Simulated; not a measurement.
Start of a relaxation of polar orthorhombic HfO2 (0 0 1) on diamond (0 0 1) (film strained to the substrate, started from cuts of the bulks and a machine-learned relaxation; slabs C64 and Hf12O24, both stoichiometric), prepared with a machine-learned potential:

```yaml
crystal:
  lattice:
    - [5.05093, 0.00000, 0.00000]
    - [0.00000, 5.05093, -0.00220]
    - [0.00000, 2.30148, 31.02834]
  atoms:
    - { symbol: C, position: [0.99759, 0.95718, 0.05797] }
    - { symbol: C, position: [0.50185, 0.95679, 0.05806] }
    - { symbol: C, position: [0.00241, 0.45719, 0.05797] }
    - { symbol: C, position: [0.49815, 0.45679, 0.05806] }
    - { symbol: C, position: [0.25051, 0.06370, 0.03362] }
    - { symbol: C, position: [0.74835, 0.87115, 0.03363] }
    - { symbol: C, position: [0.25165, 0.37115, 0.03363] }
    - { symbol: C, position: [0.74949, 0.56370, 0.03362] }
    - { symbol: C, position: [0.75014, 0.18235, 0.11719] }
    - { symbol: C, position: [0.25009, 0.18265, 0.11544] }
    - { symbol: C, position: [0.74991, 0.68265, 0.11544] }
    - { symbol: C, position: [0.24986, 0.68234, 0.11719] }
    - { symbol: C, position: [0.98813, 0.19444, 0.08760] }
    - { symbol: C, position: [0.51220, 0.19426, 0.08766] }
    - { symbol: C, position: [0.01187, 0.69444, 0.08760] }
    - { symbol: C, position: [0.48780, 0.69426, 0.08766] }
    - { symbol: C, position: [0.99997, 0.90770, 0.17418] }
    - { symbol: C, position: [0.50007, 0.90772, 0.17414] }
    - { symbol: C, position: [0.00003, 0.40770, 0.17418] }
    - { symbol: C, position: [0.49993, 0.40772, 0.17414] }
    - { symbol: C, position: [0.24995, 0.92162, 0.14533] }
    - { symbol: C, position: [0.75009, 0.91838, 0.14528] }
    - { symbol: C, position: [0.24990, 0.41837, 0.14528] }
    - { symbol: C, position: [0.75005, 0.42162, 0.14533] }
    - { symbol: C, position: [0.74992, 0.13195, 0.23175] }
    - { symbol: C, position: [0.25011, 0.13187, 0.23168] }
    - { symbol: C, position: [0.74989, 0.63186, 0.23168] }
    - { symbol: C, position: [0.25008, 0.63195, 0.23175] }
    - { symbol: C, position: [0.99968, 0.14485, 0.20299] }
    - { symbol: C, position: [0.50034, 0.14486, 0.20295] }
    - { symbol: C, position: [0.00032, 0.64485, 0.20299] }
    - { symbol: C, position: [0.49966, 0.64486, 0.20295] }
    - { symbol: C, position: [0.99970, 0.85554, 0.28920] }
    - { symbol: C, position: [0.50019, 0.85556, 0.28929] }
    - { symbol: C, position: [0.00030, 0.35554, 0.28920] }
    - { symbol: C, position: [0.49981, 0.35556, 0.28929] }
    - { symbol: C, position: [0.25008, 0.86889, 0.26053] }
    - { symbol: C, position: [0.74983, 0.86877, 0.26048] }
    - { symbol: C, position: [0.25017, 0.36878, 0.26048] }
    - { symbol: C, position: [0.74991, 0.36889, 0.26053] }
    - { symbol: C, position: [0.75032, 0.07971, 0.34691] }
    - { symbol: C, position: [0.24931, 0.07702, 0.34689] }
    - { symbol: C, position: [0.75069, 0.57702, 0.34689] }
    - { symbol: C, position: [0.24968, 0.57971, 0.34691] }
    - { symbol: C, position: [0.99981, 0.09223, 0.31799] }
    - { symbol: C, position: [0.49991, 0.09225, 0.31811] }
    - { symbol: C, position: [0.00019, 0.59223, 0.31799] }
    - { symbol: C, position: [0.50009, 0.59225, 0.31811] }
    - { symbol: C, position: [0.99106, 0.80095, 0.40475] }
    - { symbol: C, position: [0.51087, 0.79975, 0.40412] }
    - { symbol: C, position: [0.00894, 0.30095, 0.40475] }
    - { symbol: C, position: [0.48913, 0.29975, 0.40412] }
    - { symbol: C, position: [0.25013, 0.81454, 0.37645] }
    - { symbol: C, position: [0.75150, 0.81512, 0.37510] }
    - { symbol: C, position: [0.24850, 0.31512, 0.37510] }
    - { symbol: C, position: [0.74987, 0.31454, 0.37645] }
    - { symbol: C, position: [0.75178, 0.11360, 0.45580] }
    - { symbol: C, position: [0.25673, 0.92267, 0.46171] }
    - { symbol: C, position: [0.74327, 0.42267, 0.46171] }
    - { symbol: C, position: [0.24822, 0.61359, 0.45580] }
    - { symbol: C, position: [0.99754, 0.03603, 0.43439] }
    - { symbol: C, position: [0.50593, 0.03399, 0.43347] }
    - { symbol: C, position: [0.00246, 0.53603, 0.43439] }
    - { symbol: C, position: [0.49407, 0.53399, 0.43347] }
    - { symbol: Hf, position: [0.27083, 0.27005, 0.63637] }
    - { symbol: Hf, position: [0.23623, 0.75106, 0.56049] }
    - { symbol: Hf, position: [0.76377, 0.25106, 0.56049] }
    - { symbol: Hf, position: [0.72917, 0.77005, 0.63637] }
    - { symbol: O, position: [0.10590, 0.64628, 0.62887] }
    - { symbol: O, position: [0.13630, 0.36729, 0.55800] }
    - { symbol: O, position: [0.86371, 0.86729, 0.55800] }
    - { symbol: O, position: [0.89411, 0.14628, 0.62887] }
    - { symbol: O, position: [0.28984, 0.97012, 0.50272] }
    - { symbol: O, position: [0.45148, 0.01194, 0.59478] }
    - { symbol: O, position: [0.54852, 0.51194, 0.59478] }
    - { symbol: O, position: [0.71016, 0.47012, 0.50272] }
    - { symbol: Hf, position: [0.26880, 0.19047, 0.79942] }
    - { symbol: Hf, position: [0.26802, 0.66483, 0.71762] }
    - { symbol: Hf, position: [0.73198, 0.16483, 0.71762] }
    - { symbol: Hf, position: [0.73121, 0.69047, 0.79942] }
    - { symbol: O, position: [0.09023, 0.55243, 0.78544] }
    - { symbol: O, position: [0.09765, 0.30776, 0.70546] }
    - { symbol: O, position: [0.90235, 0.80776, 0.70546] }
    - { symbol: O, position: [0.90977, 0.05244, 0.78544] }
    - { symbol: O, position: [0.45407, 0.96732, 0.67738] }
    - { symbol: O, position: [0.45530, 0.92223, 0.76040] }
    - { symbol: O, position: [0.54470, 0.42224, 0.76040] }
    - { symbol: O, position: [0.54593, 0.46732, 0.67738] }
    - { symbol: Hf, position: [0.25647, 0.14006, 0.96501] }
    - { symbol: Hf, position: [0.26756, 0.59349, 0.88215] }
    - { symbol: Hf, position: [0.73244, 0.09349, 0.88215] }
    - { symbol: Hf, position: [0.74353, 0.64006, 0.96501] }
    - { symbol: O, position: [0.07207, 0.47631, 0.94436] }
    - { symbol: O, position: [0.08638, 0.24919, 0.86583] }
    - { symbol: O, position: [0.91362, 0.74919, 0.86583] }
    - { symbol: O, position: [0.92794, 0.97631, 0.94436] }
    - { symbol: O, position: [0.45625, 0.89450, 0.84382] }
    - { symbol: O, position: [0.45118, 0.85533, 0.92899] }
    - { symbol: O, position: [0.54882, 0.35533, 0.92899] }
    - { symbol: O, position: [0.54374, 0.39450, 0.84382] }
```

Computed with PBE (plane waves to 420 eV, PAW). Scalar-relativistic, without spin–orbit coupling; the runs are not spin-polarised. Its k-point mesh 5×5×1, Fermi–Dirac width 0.05 eV.

Held fixed: cell quantities a, b, gamma; free forces relaxed under 0.04 eV/Å.

What does it relax into, and how much energy is released?

The energy falls by 1.652 eV, and the end has space group Pc, which the start had and the run cannot lower.

```yaml
crystal:
  lattice:
    - [5.05093, 0.00000, 0.00000]
    - [0.00000, 5.05092, 0.01152]
    - [0.00000, 2.38594, 31.37296]
  atoms:
    - { symbol: C, position: [0.99987, 0.90912, 0.05915] }
    - { symbol: C, position: [0.49935, 0.90849, 0.05969] }
    - { symbol: C, position: [0.00013, 0.40912, 0.05915] }
    - { symbol: C, position: [0.50065, 0.40849, 0.05969] }
    - { symbol: C, position: [0.25156, 0.96900, 0.03298] }
    - { symbol: C, position: [0.74730, 0.87297, 0.03366] }
    - { symbol: C, position: [0.25270, 0.37297, 0.03366] }
    - { symbol: C, position: [0.74844, 0.46900, 0.03298] }
    - { symbol: C, position: [0.75052, 0.13030, 0.11749] }
    - { symbol: C, position: [0.24978, 0.13080, 0.11670] }
    - { symbol: C, position: [0.75022, 0.63080, 0.11670] }
    - { symbol: C, position: [0.24948, 0.63030, 0.11749] }
    - { symbol: C, position: [0.99374, 0.14450, 0.08860] }
    - { symbol: C, position: [0.50662, 0.14402, 0.08894] }
    - { symbol: C, position: [0.00626, 0.64450, 0.08860] }
    - { symbol: C, position: [0.49338, 0.64402, 0.08894] }
    - { symbol: C, position: [0.00000, 0.85289, 0.17404] }
    - { symbol: C, position: [0.50003, 0.85291, 0.17402] }
    - { symbol: C, position: [0.00000, 0.35289, 0.17404] }
    - { symbol: C, position: [0.49997, 0.35291, 0.17402] }
    - { symbol: C, position: [0.24960, 0.86747, 0.14557] }
    - { symbol: C, position: [0.75044, 0.86597, 0.14558] }
    - { symbol: C, position: [0.24956, 0.36597, 0.14558] }
    - { symbol: C, position: [0.75040, 0.36747, 0.14557] }
    - { symbol: C, position: [0.74985, 0.07526, 0.23097] }
    - { symbol: C, position: [0.25015, 0.07521, 0.23094] }
    - { symbol: C, position: [0.74985, 0.57521, 0.23094] }
    - { symbol: C, position: [0.25015, 0.57526, 0.23097] }
    - { symbol: C, position: [0.99972, 0.08907, 0.20250] }
    - { symbol: C, position: [0.50025, 0.08907, 0.20249] }
    - { symbol: C, position: [0.00028, 0.58907, 0.20250] }
    - { symbol: C, position: [0.49975, 0.58907, 0.20249] }
    - { symbol: C, position: [0.99957, 0.79752, 0.28785] }
    - { symbol: C, position: [0.50034, 0.79762, 0.28790] }
    - { symbol: C, position: [0.00043, 0.29752, 0.28785] }
    - { symbol: C, position: [0.49966, 0.29762, 0.28790] }
    - { symbol: C, position: [0.25010, 0.81146, 0.25944] }
    - { symbol: C, position: [0.74985, 0.81136, 0.25939] }
    - { symbol: C, position: [0.25015, 0.31136, 0.25939] }
    - { symbol: C, position: [0.74990, 0.31146, 0.25944] }
    - { symbol: C, position: [0.75041, 0.02103, 0.34484] }
    - { symbol: C, position: [0.24930, 0.01882, 0.34476] }
    - { symbol: C, position: [0.75070, 0.51882, 0.34476] }
    - { symbol: C, position: [0.24959, 0.52103, 0.34484] }
    - { symbol: C, position: [0.99983, 0.03364, 0.31629] }
    - { symbol: C, position: [0.50001, 0.03380, 0.31638] }
    - { symbol: C, position: [0.00017, 0.53364, 0.31629] }
    - { symbol: C, position: [0.49999, 0.53380, 0.31638] }
    - { symbol: C, position: [0.98921, 0.74341, 0.40216] }
    - { symbol: C, position: [0.51180, 0.74133, 0.40153] }
    - { symbol: C, position: [0.01079, 0.24341, 0.40216] }
    - { symbol: C, position: [0.48820, 0.24133, 0.40153] }
    - { symbol: C, position: [0.24986, 0.75671, 0.37380] }
    - { symbol: C, position: [0.75095, 0.75505, 0.37270] }
    - { symbol: C, position: [0.24905, 0.25505, 0.37270] }
    - { symbol: C, position: [0.75014, 0.25671, 0.37380] }
    - { symbol: C, position: [0.75000, 0.05655, 0.45187] }
    - { symbol: C, position: [0.25847, 0.87565, 0.45977] }
    - { symbol: C, position: [0.74153, 0.37565, 0.45977] }
    - { symbol: C, position: [0.25000, 0.55655, 0.45187] }
    - { symbol: C, position: [0.99780, 0.97554, 0.43154] }
    - { symbol: C, position: [0.50443, 0.97261, 0.43055] }
    - { symbol: C, position: [0.00220, 0.47554, 0.43154] }
    - { symbol: C, position: [0.49557, 0.47261, 0.43055] }
    - { symbol: Hf, position: [0.27324, 0.38216, 0.63962] }
    - { symbol: Hf, position: [0.23039, 0.85789, 0.56292] }
    - { symbol: Hf, position: [0.76961, 0.35789, 0.56292] }
    - { symbol: Hf, position: [0.72676, 0.88216, 0.63962] }
    - { symbol: O, position: [0.09574, 0.74893, 0.62811] }
    - { symbol: O, position: [0.14192, 0.47732, 0.55571] }
    - { symbol: O, position: [0.85808, 0.97732, 0.55571] }
    - { symbol: O, position: [0.90426, 0.24893, 0.62811] }
    - { symbol: O, position: [0.28153, 0.94969, 0.49899] }
    - { symbol: O, position: [0.45013, 0.12036, 0.59753] }
    - { symbol: O, position: [0.54987, 0.62036, 0.59753] }
    - { symbol: O, position: [0.71847, 0.44969, 0.49899] }
    - { symbol: Hf, position: [0.26769, 0.30059, 0.80380] }
    - { symbol: Hf, position: [0.26603, 0.77538, 0.72177] }
    - { symbol: Hf, position: [0.73397, 0.27538, 0.72177] }
    - { symbol: Hf, position: [0.73231, 0.80059, 0.80380] }
    - { symbol: O, position: [0.08261, 0.65574, 0.78520] }
    - { symbol: O, position: [0.09004, 0.43134, 0.70518] }
    - { symbol: O, position: [0.90996, 0.93134, 0.70518] }
    - { symbol: O, position: [0.91739, 0.15574, 0.78520] }
    - { symbol: O, position: [0.45268, 0.08242, 0.68093] }
    - { symbol: O, position: [0.45407, 0.03021, 0.76410] }
    - { symbol: O, position: [0.54593, 0.53021, 0.76410] }
    - { symbol: O, position: [0.54732, 0.58242, 0.68093] }
    - { symbol: Hf, position: [0.25495, 0.21441, 0.96749] }
    - { symbol: Hf, position: [0.26627, 0.69552, 0.88625] }
    - { symbol: Hf, position: [0.73373, 0.19552, 0.88625] }
    - { symbol: Hf, position: [0.74505, 0.71441, 0.96749] }
    - { symbol: O, position: [0.06888, 0.56027, 0.94505] }
    - { symbol: O, position: [0.07804, 0.36379, 0.86581] }
    - { symbol: O, position: [0.92196, 0.86379, 0.86581] }
    - { symbol: O, position: [0.93112, 0.06027, 0.94505] }
    - { symbol: O, position: [0.45502, 0.00751, 0.84736] }
    - { symbol: O, position: [0.45711, 0.93605, 0.93189] }
    - { symbol: O, position: [0.54289, 0.43605, 0.93189] }
    - { symbol: O, position: [0.54498, 0.50751, 0.84736] }
```
